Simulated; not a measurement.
**Unnamed-code run on K₃I₂Br (P-3m1, 6 atoms in the cell): self-consistent single point**

Method: PBEsol, PAW files made with PBE (plane waves; the unnamed code).

The input file:

Unnamed-code input:
```yaml
# K3I2Br
crystal:
  lattice:
    - [4.898870, 0.000000, 0.000000]
    - [-2.449435, 4.242546, 0.000000]
    - [0.000000, 0.000000, 12.042850]
  atoms:
    - { symbol: K, position_ang: [0.000000, 0.000000, 6.021425] }
    - { symbol: K, position_ang: [-0.000002, 2.828365, 1.822444] }
    - { symbol: K, position_ang: [2.449437, 1.414181, 10.220406] }
    - { symbol: I, position_ang: [-0.000002, 2.828365, 8.114834] }
    - { symbol: I, position_ang: [2.449437, 1.414181, 3.928016] }
    - { symbol: Br, position_ang: [0.000000, 0.000000, 0.000000] }
kpoints:
  mp_grid: { grid: [5, 5, 2] }
hamiltonian:
  xc: pbesol
  pseudopotentials: { paw: { folder: ./paw }, kind: paw }
scf:
  occupations: { method: fixed }
output:
  forces: true
  eigenvalues: true
  stress: true
```

Log, with long lists cut:

```
WARN the atoms were moved onto the symmetric positions of the space group found under crystal.symmetry.tolerance 1.0e-5 (fractional …
WARN basis.ecutwfc = 420 eV, the default
WARN dft: RAYON_NUM_THREADS=1 ignored (pool sized by the plan → 1); use --threads N
Pseudopotentials: kind: paw
Pseudopotential: K, paw, valence charge 9
Pseudopotential: I, paw, valence charge 17
Pseudopotential: Br, paw, valence charge 7
Crystal: 6 atoms, lattice volume = 250.295 Å³
Basis set: ecut = 420 eV, 4907 PW (Γ), exchange–correlation on 72×72×162 points (8 copies of the dense FFT grid, shifted against one another)
Bands: 41, of which v1, the nominal top of the filled ones, is band 34 counted from 1 (33 counted from 0)
Symmetry: 12 space group operations
Space group: P-3m1 (ITA 164), of the structure as read, at distance tolerance 6.3e-5 Å
k-points: 10 of 50
PAW frozen core: K, regenerated for the run's functional, and the local potential with it
PAW frozen core: I, regenerated for the run's functional, and the local potential with it
PAW frozen core: Br, regenerated for the run's functional, and the local potential with it
Initial density: superposition of atomic densities (chi_scale 0.1, normalization cell, long waves kept (reshape's long-wave potential 0.12 eV rms))
Initial wavefunctions: pseudopotential atomic-orbital guess
Eigensolver: davidson
Functional: x = pbesol(κ = 0.804, μ = 0.12345679012345678), c = pbesol(β = 0.046)
SCF iter   1: F=—  HF=-22162.030653 eV  |F-HF|=—  |Δ(HF+E_count)|=         —  Δρ=4.03e-2  dr2=7.93e0  ethr=3.10e-3  ⟨swp⟩=5.6  Hψ=1449  notcnv=0  defer=41
all-band conjugate gradients solve this SCF's bands
preconditioner: auto → Resta (q_TF=auto, 2.196 Å⁻¹)
SCF iter   2: F=—  HF=-22159.095514 eV  |F-HF|=—  |Δ(HF+E_count)|=    2.94e0  Δρ=1.38e-2  dr2=1.12e0  ethr=3.10e-3  ⟨swp⟩=4.4  Hψ=1180  notcnv=0  defer=44
SCF iter   3: F=—  HF=-22158.657834 eV  |F-HF|=—  |Δ(HF+E_count)|=   4.38e-1  Δρ=4.93e-3  dr2=9.30e-2  ethr=1.65e-3  ⟨swp⟩=3.6  Hψ=726  notcnv=0  defer=47
SCF iter   4: F=—  HF=-22158.660309 eV  |F-HF|=—  |Δ(HF+E_count)|=   2.48e-3  Δρ=1.22e-3  dr2=8.06e-3  ethr=1.37e-4  ⟨swp⟩=4.1  Hψ=755  notcnv=0  defer=50
SCF iter   5: F=—  HF=-22158.661724 eV  |F-HF|=—  |Δ(HF+E_count)|=   1.41e-3  Δρ=3.45e-4  dr2=5.03e-4  ethr=1.18e-5  ⟨swp⟩=4.0  Hψ=765  notcnv=0  defer=50
SCF iter   6: F=—  HF=-22158.662664 eV  |F-HF|=—  |Δ(HF+E_count)|=   9.40e-4  Δρ=1.06e-4  dr2=3.93e-5  ethr=7.40e-7  ⟨swp⟩=2.3  Hψ=629  notcnv=0  defer=50
SCF iter   7: F=—  HF=-22158.662813 eV  |F-HF|=—  |Δ(HF+E_count)|=   1.50e-4  Δρ=2.87e-5  dr2=3.24e-6  ethr=5.77e-8  ⟨swp⟩=2.4  Hψ=689  notcnv=0  defer=50
SCF iter   8: F=—  HF=-22158.662819 eV  |F-HF|=—  |Δ(HF+E_count)|=   5.43e-6  Δρ=7.11e-6  dr2=1.56e-7  ethr=4.76e-9  ⟨swp⟩=2.0  Hψ=664  notcnv=0  defer=50
SCF iter   9: F=-22158.662819 eV  HF=-22158.662819 eV  |F-HF|=6.53e-9  |Δ(HF+E_count)|=   5.29e-7  Δρ=1.32e-6  dr2=5.34e-9  ethr=1.47e-10  ⟨swp⟩=20.3  Hψ=3156  notcnv=0
SCF 1 converged in 9 iterations: F = -22158.662819 eV  dr2 = 5.34e-9
SCF converged after 9 iterations
Free energy (F): -22158.662819 eV
Harris-Foulkes:  -22158.662819 eV  (|F-HF|=6.53e-9)
Internal energy: -22158.662819 eV  (E = F + TS)
E sigma→0 (E₀):  -22158.662819 eV
Fermi energy:    1.990746 eV
--- Per-component energies (eV) ---
  E_band       = -1183.951595
  E_kinetic    = 1214.302913
  E_local      = -7141.734813  (includes V_loc(G=0)·N_el)
  E_nonlocal   = 330.091848
  E_hartree    = 2997.357773
  E_xc         = -810.563644
  E_vxc        = -823.402947  (∫ρ·V_xc dr)
  E_paw        = -13965.451855  (= ΣΔE_a)
  E_vpaw       = -757.918358  (= ΣTr[D̂ρ^β])
  E_aug_tail   = -0.004973  (compensation charges beyond the density's cutoff)
  E_ewald      = -4783.900267
  E_core_change = 1.240198  (= ΣΔE_core)
  E_smearing   = -0.000000  (= −TS)
  E_closure    = -0.000000  (closes the sum)
  Σ components = -22158.662819   (vs F -22158.662819, Δ=0.00e0)
--- Forces (eV/Å), atoms counted from 1 ---
  atom   1  K      0.00000000     0.00000000     0.00000000
  atom   2  K     -0.00000000     0.00000000     0.01678527
  atom   3  K     -0.00000000    -0.00000000    -0.01678527
  atom   4  I      0.00000000    -0.00000000     0.01325095
  atom   5  I     -0.00000000     0.00000000    -0.01325095
  atom   6  Br     0.00000000     0.00000000     0.00000000
  max |Σ_I F_I| component: 3.47e-18 eV/Å
--- Stress (GPa, compression-positive) ---
       -0.431542       0.000000      -0.000000
        0.000000      -0.431542      -0.000000
       -0.000000       0.000000      -0.429750
  P = ⅓ Tr σ = -0.4309 GPa (-4.309 kbar)
  The stress holds the Pulay correction. Without it, at fixed plane waves, as pw.x and ABINIT print it: P = -0.4379 GPa
--- Band table (eV; the first three rows and the last of 10) ---
  k-point 0: bands = ["-40.7110", "-40.7110", "-40.7110", "-40.7110", "-40.7104", "-40.7104", "-40.7042", "-40.7042", "-40.7042", "-40.7042", "-26.3724", "-26.3693", "-26.2986", "-10.9674", "-10.0185", "-9.9241", "-9.9241", "-9.9191", "-9.9191", [...]
  k-point 1: bands = ["-40.7110", "-40.7110", "-40.7110", "-40.7110", "-40.7105", "-40.7104", "-40.7042", "-40.7042", "-40.7042", "-40.7042", "-26.3723", "-26.3693", "-26.2986", "-10.9675", "-9.9843", "-9.9688", "-9.9241", "-9.9241", "-9.9191", [...]
  k-point 2: bands = ["-40.7110", "-40.7110", "-40.7110", "-40.7110", "-40.7104", "-40.7104", "-40.7042", "-40.7042", "-40.7042", "-40.7042", "-26.3714", "-26.3689", "-26.2980", "-10.9629", "-10.0068", "-9.9826", "-9.9329", "-9.9312", "-9.9201", [...]
  k-point 9: bands = ["-40.7110", "-40.7110", "-40.7110", "-40.7110", "-40.7104", "-40.7104", "-40.7042", "-40.7042", "-40.7041", "-40.7041", "-26.3691", "-26.3685", "-26.2966", "-10.9554", "-10.0039", "-9.9927", "-9.9533", "-9.9388", "-9.9359", [...]
```

The run converged in 9 iterations.

The starting cell comes from a database of computed structures (which also holds hypothetical and non-ambient phases and stackings), without a prior relaxation at this level. Spin-orbit coupling is off. The unnamed code's pressure includes its estimate of the finite-basis (Pulay) stress.
